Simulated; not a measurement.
Alloy series in TaS2

The reference is TaS$_{2}$ in the CdI2 type structure (space group P-3m1, No. 164; a = 3.275 Å, c = 5.588 Å; layered, stacked along the Cartesian z axis).

The other end (x = 1) is TaO₂ in the CdI2 type structure (space group P-3m1, No. 164; a hypothetical phase, not in the database extracts checked; layered, stacked along the Cartesian z axis): 12.03 Å³/atom, gap zero; this end may not be an ambient phase.

O replaces a fraction x of S; each row is one arrangement (x, atoms in the cell, starting space group or random), fully relaxed.

All numbers come from an electronic-structure code, PBEsol-D3(BJ), PAW, cutoff 420 eV, no spin-orbit coupling.

Notes on the quantities. mixing energy: to 0.01 eV only: unlike meshes or grids; against an end that may be hypothetical; deviation of the volume from the linear: Vegard-type) interpolation.

| variant | mixing energy | deviation of the volume from the linear |
|---|---|---|
| x(O) = 0.25, 6 atoms, P3m1 | +0.05 eV/atom | 0.0 % |
| x(O) = 0.25, 6 atoms, Cm | +0.03 eV/atom | +4.3 % |
| x(O) = 0.75, 6 atoms, Cm | -0.01 eV/atom | +6.9 % |

Each cell is one ordered arrangement of few atoms, which overstates ordering effects compared with a random alloy. With Ta present, leaving out spin-orbit coupling can change the band edges. Whether these cells are dynamically stable was not tested. No Hubbard U is applied, and correlation can decide whether such a compound is a metal. All final runs are without spin polarisation. An odd electron count without spin: TaS2 and TaO2.
